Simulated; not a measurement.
Consider this model of amorphous Ge-Sb-Te (Ge14Sb28Te56). The frame is taken from the quench, at a set temperature of 495 K (mean kinetic temperature of the ramp that ends there 530 K), run with the CHGNet potential and a short-range wall. The volume is set by the preparation, not predicted. It is a model cell: composition and starting density were chosen by hand, and all elements were melted together. Levels lie close to the Fermi energy in this frame, and no moments were tried. The stretch lasted under a few ps.

```yaml
crystal:
  lattice:
    - [14.81447, 0.00000, 0.00000]
    - [0.00000, 14.81447, 0.00000]
    - [0.00000, 0.00000, 14.81447]
  atoms:
    - { symbol: Ge, position: [0.20413, 0.42848, 0.31892] }
    - { symbol: Ge, position: [0.26316, 0.56802, 0.89684] }
    - { symbol: Ge, position: [0.60299, 0.56221, 0.55355] }
    - { symbol: Ge, position: [0.75088, 0.92455, 0.17550] }
    - { symbol: Ge, position: [0.69031, 0.34154, 0.24090] }
    - { symbol: Ge, position: [0.86098, 0.66972, 0.58816] }
    - { symbol: Ge, position: [0.98977, 0.55383, 0.45649] }
    - { symbol: Ge, position: [0.03003, 0.04052, 0.25406] }
    - { symbol: Ge, position: [0.08684, 0.04099, 0.54763] }
    - { symbol: Ge, position: [0.25803, 0.16820, 0.05790] }
    - { symbol: Ge, position: [0.83804, 0.50372, 0.24153] }
    - { symbol: Ge, position: [0.59769, 0.13728, 0.83981] }
    - { symbol: Ge, position: [0.39886, 0.88500, 0.05636] }
    - { symbol: Ge, position: [0.80706, 0.66217, 0.00499] }
    - { symbol: Sb, position: [0.71846, 0.72870, 0.38515] }
    - { symbol: Sb, position: [0.51952, 0.95448, 0.82512] }
    - { symbol: Sb, position: [0.01394, 0.43117, 0.91463] }
    - { symbol: Sb, position: [0.89327, 0.09522, 0.98973] }
    - { symbol: Sb, position: [0.03706, 0.59883, 0.17296] }
    - { symbol: Sb, position: [0.12971, 0.53177, 0.55206] }
    - { symbol: Sb, position: [0.15063, 0.82032, 0.06872] }
    - { symbol: Sb, position: [0.10132, 0.77381, 0.63702] }
    - { symbol: Sb, position: [0.43720, 0.30304, 0.60374] }
    - { symbol: Sb, position: [0.44749, 0.14520, 0.98262] }
    - { symbol: Sb, position: [0.70837, 0.99524, 0.59579] }
    - { symbol: Sb, position: [0.56596, 0.98021, 0.42236] }
    - { symbol: Sb, position: [0.22211, 0.09132, 0.78541] }
    - { symbol: Sb, position: [0.23664, 0.09741, 0.33598] }
    - { symbol: Sb, position: [0.46360, 0.76759, 0.59116] }
    - { symbol: Sb, position: [0.83968, 0.35473, 0.10154] }
    - { symbol: Sb, position: [0.44371, 0.63907, 0.19571] }
    - { symbol: Sb, position: [0.84650, 0.12365, 0.42298] }
    - { symbol: Sb, position: [0.37671, 0.44786, 0.10882] }
    - { symbol: Sb, position: [0.46435, 0.21449, 0.26702] }
    - { symbol: Sb, position: [0.59309, 0.18961, 0.67057] }
    - { symbol: Sb, position: [0.84590, 0.48469, 0.69728] }
    - { symbol: Sb, position: [0.41816, 0.69845, 0.02630] }
    - { symbol: Sb, position: [0.37545, 0.54971, 0.48234] }
    - { symbol: Sb, position: [0.33031, 0.31028, 0.84782] }
    - { symbol: Sb, position: [0.87077, 0.84313, 0.83108] }
    - { symbol: Sb, position: [0.67371, 0.82563, 0.85329] }
    - { symbol: Sb, position: [0.00501, 0.23687, 0.66278] }
    - { symbol: Te, position: [0.34885, 0.94703, 0.40673] }
    - { symbol: Te, position: [0.48400, 0.97116, 0.61485] }
    - { symbol: Te, position: [0.60521, 0.33318, 0.77434] }
    - { symbol: Te, position: [0.99627, 0.80060, 0.20444] }
    - { symbol: Te, position: [0.65463, 0.52004, 0.25115] }
    - { symbol: Te, position: [0.90081, 0.31940, 0.82580] }
    - { symbol: Te, position: [0.01819, 0.42348, 0.25584] }
    - { symbol: Te, position: [0.48815, 0.68539, 0.39825] }
    - { symbol: Te, position: [0.00703, 0.11220, 0.81072] }
    - { symbol: Te, position: [0.16908, 0.30426, 0.95138] }
    - { symbol: Te, position: [0.14652, 0.02736, 0.11810] }
    - { symbol: Te, position: [0.28426, 0.68874, 0.59594] }
    - { symbol: Te, position: [0.63270, 0.66887, 0.98392] }
    - { symbol: Te, position: [0.99953, 0.24175, 0.10493] }
    - { symbol: Te, position: [0.75952, 0.54917, 0.47855] }
    - { symbol: Te, position: [0.41741, 0.51009, 0.65589] }
    - { symbol: Te, position: [0.49449, 0.76048, 0.77202] }
    - { symbol: Te, position: [0.41866, 0.04566, 0.14535] }
    - { symbol: Te, position: [0.42098, 0.46643, 0.90886] }
    - { symbol: Te, position: [0.63300, 0.94459, 0.99710] }
    - { symbol: Te, position: [0.05375, 0.84949, 0.88907] }
    - { symbol: Te, position: [0.29264, 0.77808, 0.18901] }
    - { symbol: Te, position: [0.72664, 0.19283, 0.01205] }
    - { symbol: Te, position: [0.96141, 0.73023, 0.46377] }
    - { symbol: Te, position: [0.82633, 0.03013, 0.80502] }
    - { symbol: Te, position: [0.07768, 0.18215, 0.38695] }
    - { symbol: Te, position: [0.61399, 0.83412, 0.25868] }
    - { symbol: Te, position: [0.57894, 0.37263, 0.50281] }
    - { symbol: Te, position: [0.16445, 0.50891, 0.76256] }
    - { symbol: Te, position: [0.16450, 0.61330, 0.36300] }
    - { symbol: Te, position: [0.39800, 0.40537, 0.29000] }
    - { symbol: Te, position: [0.80749, 0.69092, 0.21054] }
    - { symbol: Te, position: [0.75423, 0.49583, 0.01911] }
    - { symbol: Te, position: [0.23752, 0.26200, 0.21036] }
    - { symbol: Te, position: [0.24687, 0.73520, 0.89012] }
    - { symbol: Te, position: [0.72762, 0.80405, 0.58444] }
    - { symbol: Te, position: [0.23461, 0.93504, 0.69044] }
    - { symbol: Te, position: [0.98717, 0.60433, 0.98032] }
    - { symbol: Te, position: [0.41340, 0.14568, 0.77983] }
    - { symbol: Te, position: [0.29136, 0.96070, 0.92033] }
    - { symbol: Te, position: [0.12060, 0.94145, 0.41093] }
    - { symbol: Te, position: [0.52773, 0.29752, 0.05403] }
    - { symbol: Te, position: [0.78831, 0.93642, 0.42128] }
    - { symbol: Te, position: [0.67544, 0.54114, 0.73513] }
    - { symbol: Te, position: [0.21026, 0.26237, 0.68629] }
    - { symbol: Te, position: [0.83345, 0.31992, 0.34570] }
    - { symbol: Te, position: [0.94938, 0.39883, 0.56993] }
    - { symbol: Te, position: [0.85205, 0.07638, 0.21031] }
    - { symbol: Te, position: [0.80270, 0.18433, 0.59850] }
    - { symbol: Te, position: [0.22833, 0.37329, 0.49373] }
    - { symbol: Te, position: [0.96539, 0.92329, 0.63537] }
    - { symbol: Te, position: [0.18894, 0.51548, 0.08805] }
    - { symbol: Te, position: [0.90120, 0.85979, 0.03623] }
    - { symbol: Te, position: [0.36684, 0.18905, 0.45076] }
    - { symbol: Te, position: [0.97469, 0.67957, 0.73833] }
    - { symbol: Te, position: [0.62155, 0.12667, 0.32428] }
```

Method: PBE-D3(BJ), scalar-relativistic without spin-orbit coupling, PAW (unnamed code default set, large-core Te) (plane waves to 420 eV). Sampling: the zone centre alone; Fermi-Dirac width 0.05 eV; no spin polarisation. One k-point is coarse where levels lie close to the Fermi energy, as here: forces can move by some tenths of an eV/Å on a denser mesh.

Question: What static pressure (without the ions' kinetic part) does the frame have on this sampling and cutoff?

Answer: 0.51 GPa

Question: Give the DFT forces beside those of the CHGNet potential, and the mean absolute difference of the components.

Answer: 
```tsv
atom	Fx	Fy	Fz	Fx CHGNet	Fy CHGNet	Fz CHGNet
Ge1	-0.08	0.55	0.00	-0.04	0.08	-0.01
Ge2	-0.03	-1.13	0.55	-0.25	-0.66	0.10
Ge3	-0.85	-0.26	0.80	-0.38	-0.44	0.60
Ge4	0.17	-0.39	-0.81	0.02	-0.11	-0.43
Ge5	-0.09	-0.66	-0.36	-0.09	-0.02	-0.02
Ge6	-0.81	-0.15	0.97	-0.47	-0.25	0.63
Ge7	-0.89	-0.38	-1.75	-0.36	0.03	-0.76
Ge8	-0.26	-0.15	0.70	-0.02	-0.04	0.30
Ge9	0.11	0.56	1.19	-0.30	0.04	0.43
Ge10	0.23	0.00	-0.28	-0.01	0.09	0.03
Ge11	0.01	-0.03	0.11	-0.11	0.11	0.08
Ge12	0.37	0.24	1.18	0.35	-0.03	0.69
Ge13	0.18	-0.04	-0.12	-0.04	0.02	-0.13
Ge14	1.13	0.68	0.36	0.42	0.68	0.18
Sb15	0.11	-0.21	0.30	0.04	0.04	0.03
Sb16	-0.58	0.01	-0.54	0.23	-0.16	-0.02
Sb17	1.18	-0.13	0.20	0.77	0.06	0.05
Sb18	0.22	0.26	0.55	-0.10	0.31	0.12
Sb19	0.17	0.21	0.37	0.09	0.25	0.26
Sb20	1.06	0.12	0.88	0.65	-0.01	0.64
Sb21	-0.32	0.25	-0.08	-0.36	0.13	-0.20
Sb22	-0.46	1.23	-0.40	0.03	0.59	-0.08
Sb23	-0.18	0.80	0.13	-0.06	0.37	-0.30
Sb24	-0.30	-0.26	0.20	0.01	0.01	0.19
Sb25	0.03	0.32	0.32	-0.09	0.07	0.19
Sb26	-0.46	-1.10	-0.29	-0.61	-0.52	0.27
Sb27	-0.97	0.39	0.20	-0.63	0.00	0.38
Sb28	0.60	-0.55	-0.74	0.52	-0.34	-0.05
Sb29	0.15	0.65	-0.58	0.19	0.39	-0.58
Sb30	-0.27	-0.91	0.38	0.32	-0.92	0.24
Sb31	0.17	-1.10	1.12	0.08	-0.33	0.93
Sb32	0.33	0.35	-0.54	0.08	0.30	-0.16
Sb33	0.20	0.29	-0.07	0.09	-0.03	-0.33
Sb34	-0.67	-0.03	-0.16	-0.37	0.11	-0.14
Sb35	0.44	-1.06	-2.13	0.32	-0.94	-1.68
Sb36	0.74	0.27	1.14	-0.01	0.21	0.67
Sb37	0.41	0.65	-1.70	-0.04	0.43	-0.86
Sb38	-0.77	0.02	-1.00	-0.15	-0.20	-0.47
Sb39	-0.53	0.30	-0.31	-0.18	0.45	0.00
Sb40	0.47	-0.09	-0.39	0.14	-0.11	-0.15
Sb41	-0.50	-0.33	0.21	-0.23	-0.10	-0.01
Sb42	-0.13	0.12	-0.17	0.14	-0.30	0.06
Te43	0.75	-0.39	0.14	0.33	0.20	-0.06
Te44	-0.23	-0.04	0.40	0.22	-0.20	-0.25
Te45	0.07	0.94	1.22	0.25	1.03	0.98
Te46	0.31	0.28	-0.12	0.20	-0.01	-0.17
Te47	-0.66	0.13	0.21	-0.17	-0.22	-0.06
Te48	-0.91	-0.32	-1.01	-0.68	-0.24	-0.37
Te49	0.17	-0.41	0.11	0.04	-0.06	0.10
Te50	0.61	0.19	-0.10	-0.05	0.03	-0.16
Te51	0.34	-0.91	0.86	0.24	-0.15	0.40
Te52	0.00	-0.64	0.41	-0.08	-0.16	0.15
Te53	0.06	-0.19	-0.50	-0.01	-0.25	-0.25
Te54	0.01	-0.01	-0.10	-0.28	0.16	0.05
Te55	-1.38	0.29	-0.32	-0.64	0.26	0.01
Te56	-0.01	-0.31	-0.19	-0.27	-0.19	-0.36
Te57	1.19	-0.11	-0.93	0.30	-0.04	-0.30
Te58	-0.10	-0.56	0.93	0.22	-0.27	0.31
Te59	-0.09	-0.51	1.10	0.01	-0.14	0.59
Te60	0.10	-0.12	1.22	0.12	-0.05	0.38
Te61	0.40	0.80	-0.37	0.36	0.28	0.10
Te62	0.32	0.05	0.54	0.00	-0.01	0.18
Te63	-0.05	0.27	0.08	0.22	0.14	0.28
Te64	0.37	0.05	0.50	0.30	-0.05	0.09
Te65	0.34	0.12	-0.15	0.20	0.05	-0.03
Te66	0.73	1.02	-0.65	0.50	0.56	-0.55
Te67	-0.35	0.20	-0.47	-0.30	0.18	0.09
Te68	-1.07	0.87	0.17	-0.55	-0.04	0.28
Te69	-0.64	0.49	-0.11	-0.37	0.25	-0.17
Te70	0.38	0.52	-0.50	0.00	0.22	0.03
Te71	-0.62	-0.54	0.29	-0.25	-0.10	-0.07
Te72	0.33	-0.02	-0.36	-0.05	-0.22	0.14
Te73	0.20	0.39	1.14	0.26	0.11	0.33
Te74	0.33	0.25	-0.15	0.09	-0.11	0.17
Te75	-0.94	-0.08	-0.86	-0.65	-0.37	-0.55
Te76	0.14	0.03	-0.17	0.08	0.03	-0.06
Te77	0.25	1.06	0.07	0.03	0.56	0.09
Te78	-0.61	-1.37	0.60	-0.21	-0.26	0.13
Te79	0.04	-0.27	-0.91	-0.20	-0.47	-0.52
Te80	0.09	1.22	0.00	0.11	0.41	-0.01
Te81	0.48	-0.51	-0.98	0.14	-0.26	-0.28
Te82	0.46	-0.70	0.82	0.20	-0.16	0.21
Te83	0.29	-1.43	-0.85	0.03	-0.39	-0.37
Te84	0.07	0.66	0.60	0.06	0.22	0.33
Te85	0.33	0.81	0.06	0.17	-0.01	-0.09
Te86	-0.90	0.09	-0.12	-0.45	0.26	-0.11
Te87	-0.28	0.02	-0.25	-0.26	0.21	-0.20
Te88	-0.08	0.02	0.53	-0.14	-0.16	0.05
Te89	0.30	-0.39	-0.85	0.42	-0.19	-0.83
Te90	-0.37	0.21	0.08	-0.06	0.11	-0.07
Te91	-0.13	-0.02	0.10	-0.01	-0.11	-0.02
Te92	-0.19	-0.24	-0.06	-0.05	0.04	-0.06
Te93	0.11	-0.11	-0.19	0.45	0.10	-0.22
Te94	0.34	-0.26	-0.43	0.31	0.05	-0.11
Te95	-0.35	0.42	-0.06	-0.20	0.23	0.09
Te96	0.23	0.15	-0.09	0.32	0.00	0.12
Te97	-0.37	-0.83	0.23	-0.19	-0.37	0.09
Te98	0.88	0.41	0.02	0.39	0.32	-0.15
```
(forces in eV/Å)
Mean absolute difference 0.284 eV/Å against an r.m.s. DFT component of 0.57 eV/Å.
